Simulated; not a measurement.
Surface: C(111) 1x1 surface, 12 top atoms, 3 bilayers, bottom bilayer H-capped and fixed, every top atom capped by H; cell 7.5 x 8.7 Å; about 5 Å thick over the host's atoms, 36 atoms held. Computed with PBE-D3(BJ) (plane waves to 420 eV, PAW). k mesh 2 x 1 x 1. Some slab states were started with spin and the others were run without it. A thicker slab, a larger cell or a denser mesh can move such energies by a tenth of an eV or more. Energies are static: no zero-point or thermal part. Each state was relaxed from one prepared geometry.

One S atom a cell is inserted into a C-H bond of C(111):H. Relaxed result near the S atom:

```
atom   x (Å)  y (Å)  z (Å)
-----  -----  -----  -----
H(31)  1.205  6.518  7.813
H(46)  2.501  8.763  7.813
C(48)  2.510  4.346  6.709
C(49)  3.777  6.529  6.748
C(50)  3.772  5.075  6.235
C(51)  2.512  7.261  6.251
H(62)  2.507  4.340  7.813
H(63)  2.749  7.163  8.898
C(64)  5.034  8.717  6.709
H(78)  5.038  8.721  7.813
C(80)  5.035  4.346  6.708
C(81)  6.295  6.531  6.706
C(83)  5.034  7.262  6.235
H(94)  5.040  4.330  7.814
H(95)  6.312  6.537  7.812
S(b0)  3.876  6.468  8.639
```

Task: What is the energy change on insertion against the free S and the slab before, and how much of it is dispersion?

Result: -2.62 eV (negative: bound); the D3 term gives -0.33 eV of it, the free S being spin-polarised. Bonds to S: C(49)-S(b0) 1.89 Å, H(63)-S(b0) 1.35 Å. The site's C-H bond is broken and a C-SH (thiol) group has formed; this is the reaction energy of the insertion and says nothing about its barrier.
